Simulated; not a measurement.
These are PBE (plane waves to 420 eV, PAW) values and carry that method's errors.

Plane-averaged electrostatic potential energy along the normal, in eV from the Fermi level, for a constructed model of the (111) surface of fcc Ni, ferromagnetic, a layer of Mn in place of the second plane (bottom of the slab: a bare face, its two planes held). Near the atomic planes this is the smooth PAW potential, so the depths of the wells depend on the PAW potentials used; the vacuum levels don't hang on this smoothing:

```
z (Å)  V (eV)
-----  ------
3.83     5.06
4.12     5.06
4.42     5.05
4.71     5.05
5.01     5.04
5.30     5.02
5.59     4.99
5.89     4.90
6.18     4.72
6.48     4.34
6.77     3.51
7.07     1.72
7.36    -3.38
7.66   -12.84
7.95   -19.85
8.24   -19.37
8.54   -11.75
8.83    -2.94
9.13    -0.29
9.42    -4.68
9.72   -14.00
10.01  -20.32
10.31  -19.03
10.60  -11.00
10.89   -2.49
11.19   -0.48
11.48   -5.59
11.78  -14.93
12.07  -20.53
12.37  -18.30
12.66   -9.79
12.96   -1.74
13.25   -0.33
13.54   -5.63
13.84  -15.00
14.13  -20.56
14.43  -18.31
14.72   -9.85
15.02   -2.12
15.31   -1.47
15.61   -7.50
15.90  -15.77
16.19  -19.70
16.49  -17.76
16.78  -10.54
17.08   -2.96
17.37   -1.69
17.67   -8.06
17.96  -16.97
18.26  -20.69
18.55  -16.42
18.84   -7.13
19.14    0.19
19.43    2.76
19.73    3.88
20.02    4.41
20.32    4.65
20.61    4.77
20.91    4.82
21.20    4.85
21.49    4.86
21.79    4.87
22.08    4.87
22.38    4.87
22.67    4.87
```

Set-up: 6 atoms, 10.3 Å thick at the start (thin: gaps and levels are the slab's own); mesh 17x17x1; 0.1 eV smearing; dipole correction on; 2 atoms held, the rest relaxed; held to the start's symmetry, so lower structures may exist; spin-polarised, started with the Mn moments parallel to those of Ni and ending so, with about 1.6 μB on Mn and 4.5 μB a cell (another magnetic state may lie lower); orders that need a larger cell were not tried, no spin-orbit, no U. In PBE it is, or lies within 0.01 eV a 1x1 cell of, the lowest of the 2 structures of its composition computed so far; larger cells were not tried.

The vacuum level lies 4.87 eV above the Fermi level over the top face and 5.06 eV above it under the bottom face.
